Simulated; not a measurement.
BP under load (space group Imm2), PBEsol with spin-orbit coupling, rigid bands run with an electronic-structure code. Condition of this run: uniaxial stress along [110] of -1 GPa (compression positive) (the target of the relaxation). Band gap 1.08 eV, N_c = 2.34e19 cm⁻³ and N_v = 1.89e19 cm⁻³ at 300 K, conductivity masses along z (a = (0.00, 2.26, 2.26) Å; b = (2.26, 0.00, 2.26) Å; c = (2.27, 2.27, 0.00) Å) of 0.451 mₑ (electrons) and 0.421 mₑ (holes). Take k_BT = 0.02585 eV.

Task: Find the intrinsic carrier density and the intrinsic Fermi level.

Result: n_i = √(N_c N_v) exp(−E_g/2k_BT) = 2.10e19 × exp(−20.89) = 1.8e10 cm⁻³. The level lies (k_BT/2) ln(N_v/N_c) = -3 meV from mid-gap (positive towards the conduction band). Each 0.1 eV added to the gap lowers n_i by a factor of 6.9.

Task: What thermal injection velocity √(2k_BT/πm) limits a ballistic channel along the direction named?

Result: 8.01e6 cm/s for electrons and 8.29e6 cm/s for holes, a ratio of √(m_h/m_e) = 0.966, for dilute carriers. This is an estimate that treats each carrier as one band with its conductivity mass; several valleys or hole bands with unlike masses shift it.

Task: What built-in voltage has an abrupt junction with N_A = 1e17 and N_D = 1e18 cm⁻³, all dopants ionised?

Result: V_bi = E_g/e − (k_BT/e) ln(N_c N_v/(N_A N_D)) = 1.08 − 0.02585 × 8.39 = 0.86 V, for the computed gap.

Rigid bands with the computed gap, which PBEsol puts well too low, so that the real n_i is far smaller and the real V_bi larger; masses take one relaxation time for all states.
